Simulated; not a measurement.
# MgB2 under a change: tensor shear ε_xz = +1.71 %

Start from MgB2 (space group P6/mmm, No. 191; a = 3.0753 Å, c = 3.5248 Å; relaxed with 0.1 eV smearing). Axes: x lies along a and z along c of the hexagonal cell.

Now apply this change: tensor shear ε_xz = +1.71 % (engineering shear γ = 0.0342); the atoms relax in the strained cell.

Method: PBE (PAW; 420 eV plane waves; no spin-orbit coupling). Γ-centred 22×22×16 mesh, Fermi–Dirac width 0.1 eV.

```tsv
quantity	base	changed	shift
space group	P6/mmm (No. 191)	C2/m (No. 12)	–
energy relative to the base (free energy F)	0 meV/atom	+2.5 meV/atom	+2.5 meV/atom
pressure (mean of the normal stresses, compression positive)	0.0 GPa	0.2 GPa	+0.14 GPa
band gap	zero	zero	–
stress (xx, yy, zz, yz, xz, xy; compression positive)	–	(0.1, 0.0, 0.3, 0.0, -2.5, 0.0) GPa	–
```

Final structure:

```yaml
crystal:
  lattice:
    - [3.07530, 0.00000, 0.05259]
    - [-1.53765, 2.66329, -0.02629]
    - [0.06027, 0.00000, 3.52482]
  atoms:
    - { symbol: Mg, position: [0.00000, 0.00000, 0.00000] }
    - { symbol: B, position: [0.66667, 0.33333, 0.50000] }
    - { symbol: B, position: [0.33333, 0.66667, 0.50000] }
```

Cost of the whole job for the changed cell (relaxation, final SCF and bands): around 70 core-seconds (rough).

Stability against distortions was not tested. The final runs are not spin-polarised.
